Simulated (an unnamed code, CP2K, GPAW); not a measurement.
## One structure in several programs: MoTe₂ (P1, 6 atoms in the cell)

Band-structure calculation.

```yaml
crystal:
  lattice:
    - [1.76000, -3.04841, 0.00000]
    - [1.76000, 3.04841, 0.00000]
    - [0.00000, 0.00000, 13.96000]
  atoms:
    - { symbol: Te, position: [0.31731, 0.66430, 0.87689] }
    - { symbol: Te, position: [0.66492, 0.33088, 0.38003] }
    - { symbol: Te, position: [0.67162, 0.33122, 0.12090] }
    - { symbol: Te, position: [0.34806, 0.67987, 0.62190] }
    - { symbol: Mo, position: [0.32607, 0.67174, 0.25007] }
    - { symbol: Mo, position: [0.67200, 0.32200, 0.75021] }
```

Shared settings, as the unnamed code writes them: kpoints.mp_grid.grid = 5 5 1; scf.occupations.method = fermi_dirac; scf.occupations.width = 0.05 eV. Potentials and cutoffs stand in the table.

| code | model | gap along the path (eV) | smallest direct gap (eV) | cutoff |
|---|---|---|---|---|
| GPAW | PBE, GPAW PAW datasets PBE (gpaw-data 1.0.1) | 0.74 | 0.97 | 550 eV |
| unnamed code | PBE, default PAW files | 0.74 | 0.98 | 420 eV |
| CP2K | PBE, GPW, DZVP-MOLOPT-SR-GTH basis, GTH-PBE potentials (GTH_POTENTIALS) | 0.73 | 0.99 | grid 500 Ry |

On the unnamed code's run: spin-orbit coupling is off.

The spread over the programs that give each value: gap along the path within 0.01 eV; smallest direct gap within 0.02 eV. The gap along the path is not the full band gap here: on the 5 × 5 × 1 mesh all three programs find a smaller one, 0.68 to 0.69 eV. The displaced atoms break the symmetry, so directions that are equivalent in the ideal crystal differ, and the path covers only some of them.

CP2K uses small atom-centred bases, whose incompleteness enters pressures, forces and empty levels differently from a plane-wave cutoff.

The starting cell has typed, rounded lattice constants, without a prior relaxation at this level. Its atoms were displaced at random from the sites of space group no. 194.

Left out of this page: Quantum ESPRESSO (not drawn, or without a comparable value).

Keys are those of the unnamed code.
